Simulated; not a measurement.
# CsPbBr3: Cs vacancy

The parent structure is a 15-atom supercell of CsPbBr$_{3}$ in the cubic perovskite structure (space group Pm-3m, No. 221; a = 5.8721 Å) at its relaxed geometry.

One thing is altered: a neutral Cs vacancy, atoms relaxed at fixed cell, starting from a slightly rattled geometry.

All numbers come from PBEsol (plane waves to 420 eV, PAW, without spin-orbit coupling). Γ-centred 3×4×4 mesh, Fermi–Dirac width 0.01 eV.

```yaml
pressure: -1.0 GPa (base 0.0 GPa)
mean_distance_from_the_defect_site_to_its_nearest_host_atoms: 4.28 Å (base 4.15 Å)  # over the cell's nine Br atoms, each counted once at its nearest image
```

Final structure:

```
Cs2Pb3Br9
1.0
    5.87207    -5.87207    -5.87207
    0.00000     5.87207    -5.87207
    5.87207     0.00000     5.87207
Cs Pb Br
2 3 9
Direct
  0.66143   0.66559   0.33078
  0.33659   0.33340   0.66775
  0.83890   0.33467   0.66675
  0.50101   0.00115   0.00025
  0.16265   0.66807   0.33365
  0.65221   0.17487   0.35119
  0.34962   0.82847   0.64793
  0.00185   0.50064   0.99851
  0.00041   0.50202   0.49947
  0.65246   0.18143   0.82773
  0.34854   0.82382   0.17238
  0.00177   0.00258   0.49919
  0.65311   0.65095   0.82250
  0.34895   0.35289   0.17695
```

Cost of the whole job for the changed cell (relaxation, final SCF and bands): about 22 core-minutes (a rough figure).

In so small a cell the defect repeats every 8.3 Å: this is an ordered compound, not a dilute defect. The mesh was chosen for an insulator and is coarse for the gapless case. Seeded moments were not kept for Cs vacancy. Many cubic perovskites are stable only at high temperature; tilts and polar distortions were not tested. The defect cell is spin-polarised and ends with 0.0 μB. This is not the structure that CsPbBr3 has at room temperature and ambient pressure.

The program is an electronic-structure code.
